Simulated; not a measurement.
**Variants of one calculation on CeZr₃O₈ (Amm2, 12 atoms in the cell)**

```xyz
12
Lattice="3.7071 0.0000 0.0000 0.0000 3.6939 5.3745 0.0000 -3.6939 5.3745" Properties=species:S:1:pos:R:3 pbc="T T T"
Ce     1.8535     0.0000     5.3957
Zr     1.8535     0.0000    10.7225
Zr     0.0000     1.8070     2.6857
Zr     0.0000    -1.8070     2.6857
O      0.0000     0.0000     4.1672
O      0.0000     0.0000     9.7407
O      1.8535    -1.9090     3.7273
O      1.8535     1.9090     3.7273
O      1.8535    -1.9239     6.4863
O      1.8535     1.9239     6.4863
O      0.0000     0.0000     7.0332
O      0.0000     0.0000     1.6352
```

Base run A: PBEsol, default PAW files made with PBE, self-consistent single point.

Its settings: kpoints.mp_grid.grid = 8 5 5; hamiltonian.xc = pbesol; hamiltonian.pseudopotentials = {kind: paw} (the program's default PAW files); scf.occupations.method = gaussian; scf.occupations.width = 0.0007 Ry.

The starting cell comes from a database of computed structures (which also holds hypothetical and non-ambient phases and stackings), without a prior relaxation at this level. Spin-orbit coupling is off. Cerium is formally Ce(IV) here, with an empty 4f shell. The 4f states are treated without U or exact exchange, which can misplace these empty levels and with them the gap. Spin-orbit terms, which matter for f shells, are left out. In the base run, with a pressure of about -10 GPa the cell is away from its equilibrium volume at this level. The program's pressure includes its estimate of the finite-basis (Pulay) stress.

ΔF is the free energy per atom less that of run A. A dash stands where there is no value to compare (another energy zero or no entropy term, no result, no spin, no clean gap, or a mesh too coarse for one). Absolute energies have different zeros for different potentials, functionals, Hubbard and dispersion terms and are not compared across them.

These are the values that this program gave, and no reference.

Runs:
- B: parallel starting moments (1 0 0 0 0 0 0 0 0 0 0 0 μB); magnetization.spin_polarized: default → true
- C: kpoints.mp_grid.grid: 8 5 5 → 4 3 3
- D: scf.occupations.width: 0.0007 Ry → 0.0018 Ry
- E: hamiltonian.dispersion: default → d3bj [PBEsol-D3BJ]
- F: kpoints.mp_grid.shift: default → 0 0 0.5
- G: scf.mixing.algorithm: default (the program chose MSR1) → msr1
- H: basis.precision: default → f64
- I: scf.mixing.algorithm: default (the program chose MSR1) → broyden; scf.mixing.beta: default → 0.5

```
run  ΔF (meV/atom)  pressure (GPa)  largest force (eV/Å)  gap on the mesh (eV)  k-points
---  -------------  --------------  --------------------  --------------------  --------
A             0.00           -9.89                 0.207                 1.996        45
B             0.00           -9.89                 0.207                 1.996        45
C             0.00           -9.90                 0.207                 2.051        12
D             0.00           -9.89                 0.207                 1.996        45
E                –          -13.02                 0.208                 1.996        45
F             0.01           -9.89                 0.207                 2.012        65
G             0.00           -9.89                 0.207                 1.996        45
H             0.00           -9.89                 0.207                 1.996        45
I             0.00           -9.89                 0.207                 1.996        45
```

Run I against A: The free energy stays essentially unchanged (within 1 meV/atom), the pressure stays at -9.89 GPa, the largest force stays at 0.207 eV/Å and the gap on the mesh stays at 1.996 eV.

Run E against A: The pressure goes from -9.89 to -13.02 GPa, the largest force hardly changes (0.207 to 0.208 eV/Å) and the gap on the mesh stays at 1.996 eV.

Run C against A: The free energy stays essentially unchanged (within 1 meV/atom), the pressure moves little (-9.89 to -9.90 GPa), the largest force stays at 0.207 eV/Å and the gap on the mesh goes from 1.996 to 2.051 eV.

Keys are those of the program.
